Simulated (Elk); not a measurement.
Elk run on Ag (Im-3m, 1 atom in the cell; a hypothetical bcc form, as silver is fcc): self-consistent single point.

Method of the run: LDA (PW92), all-electron FP-LAPW, Elk's shipped species files, default APW+lo basis in Elk.

The change in words: lattice scaled by 0.98; gmaxvr: default → 4.7 1/bohr. Reference geometry:
```yaml
crystal:
  lattice:
    - [-1.66393, 1.66393, 1.66393]
    - [1.66393, -1.66393, 1.66393]
    - [1.66393, 1.66393, -1.66393]
  atoms:
    - { symbol: Ag, position: [0.00000, 0.00000, 0.00000] }
```

Reference input (self-consistent single point, DFT, LDA (PW92), all-electron FP-LAPW, Elk's shipped species files, default APW+lo basis): swidth = 0.00367493 Ha; ngridk = 12 12 12; rmtscf = 0.99; maxscl = 100. This run's input differs from it in these lines:

```diff
@@ -2,2 +2,5 @@
   0
+
+gmaxvr
+  4.7
 
@@ -13,5 +16,5 @@
 avec
-   -3.1443776597    3.1443776597    3.1443776597
-    3.1443776597   -3.1443776597    3.1443776597
-    3.1443776597    3.1443776597   -3.1443776597
+   -3.0814894640    3.0814894640    3.0814894640
+    3.0814894640   -3.0814894640    3.0814894640
+    3.0814894640    3.0814894640   -3.0814894640
```

Log, with long lists cut:

```
│ Self-consistent loop started │
│ Loop number : 1 │
 total energy                :     -5306.39257119
│ Loop number : 2 │
 total energy                :     -5306.68412537
RMS change in Kohn-Sham potential (target) :   0.1943452253     (  0.1000000000E-05)
Absolute change in total energy (target)   :   0.2915541738     (  0.1000000000E-03)
│ Loop number : 3 │
 total energy                :     -5310.50014532
RMS change in Kohn-Sham potential (target) :   0.8655713934E-01 (  0.1000000000E-05)
Absolute change in total energy (target)   :    3.888908496     (  0.1000000000E-03)
│ Loop number : 4 │
   [... lines left out ...]
Absolute change in total energy (target)   :   0.1736756706E-02 (  0.1000000000E-03)
│ Loop number : 17 │
 total energy                :     -5312.43143661
RMS change in Kohn-Sham potential (target) :   0.1832387985E-05 (  0.1000000000E-05)
Absolute change in total energy (target)   :   0.7915342758E-04 (  0.1000000000E-03)
│ Loop number : 18 │
 total energy                :     -5312.43149975
RMS change in Kohn-Sham potential (target) :   0.1079972937E-06 (  0.1000000000E-05)
Absolute change in total energy (target)   :   0.4335909489E-04 (  0.1000000000E-03)
Convergence targets achieved

│ Loop number : 19 │

Energies :
 Fermi                       :     0.205575293313
 total energy                :     -5312.43150149

Density of states at Fermi energy :    15.31790312
 (states/Hartree/unit cell)

Estimated indirect band gap :   0.3824734173E-02
 from k-point     53 to k-point     12
Estimated direct band gap   :   0.1039063977
 at k-point     12

Charges :
 core                        :    28.00000000
 valence                     :    19.00000000
 interstitial                :    1.088017676
 muffin-tins (core leakage)
  species :    1 (Ag)
   atom    1                 :    45.91198232     (  0.1646391468E-08)
 total in muffin-tins        :    45.91198232
 total calculated charge     :    47.00037784
 total charge                :    47.00000000
 error                       :   0.3778373926E-03

│ Self-consistent loop stopped │
```

The run converged in 19 iterations. The count includes the last loop, which Elk runs after its targets are met. Elk raised the requested gmaxvr of 4.7 1/bohr to 5.44 1/bohr, twice the largest |G+k| of the APW functions; the reference run used 12 1/bohr. Against the reference run the free energy falls by 35.5 meV/atom. This mixes the effect of the compression with that of the much coarser cutoff for density and potential, so it isn't the energy of compression alone.

The starting cell comes from a database of computed structures (which also holds hypothetical and non-ambient phases and stackings), without a prior relaxation at this level. Its lattice was rescaled by up to half a per cent. For this run, on top of that: lattice scaled by 0.98. Values depend on the basis (sphere radii, cutoffs, local orbitals), which need not be converged. The log's line on a gap gives a spacing of levels on this mesh, which the program prints for metals too.
